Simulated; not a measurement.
## (Ga,In)P alloys, zinc blende start, 16-atom cells

Cells and atoms relaxed. Order is of the mixed sites (0 random, negative unlike neighbours favoured); cells of high symmetry are ordered arrangements. Enthalpies are against end members in the zinc blende type.

Level of theory: PBE (plane waves to 420 eV, PAW). Scalar-relativistic, without spin–orbit coupling; PBE gaps are too small against experiment.

```tsv
site fractions	space group	order in the first shell	volume (Å³/atom)	mixing enthalpy (meV a site of the first mixed sublattice)	PBE gap (eV)
(1) Ga 0.125, In 0.875	F-43m	-0.14	25.70	25	0.45
(2) Ga 0.125, In 0.875	F-43m	-0.14	25.70	25	0.45
(3) Ga 0.250, In 0.750	Amm2	-0.11	25.01	46	0.43
(4) Ga 0.375, In 0.625	R3m	-0.07	24.34	63	0.48
(5) Ga 0.500, In 0.500	Ima2	-0.17	23.57	62	0.64
(6) Ga 0.500, In 0.500	R3m	0.00	23.60	73	0.55
(7) Ga 0.500, In 0.500	P-4m2	-0.33	23.55	50	0.76
(8) Ga 0.625, In 0.375	R3m	-0.07	22.93	66	0.70
(9) Ga 0.625, In 0.375	R3m	-0.07	22.93	66	0.70
(10) Ga 0.625, In 0.375	I-4m2	-0.24	22.87	56	0.82
(11) Ga 0.625, In 0.375	R3m	-0.07	22.93	66	0.70
(12) Ga 0.625, In 0.375	R3m	-0.07	22.93	66	0.70
(13) Ga 0.750, In 0.250	Amm2	-0.11	22.22	53	0.89
(14) Ga 0.875, In 0.125	F-43m	-0.14	21.54	31	1.21
```
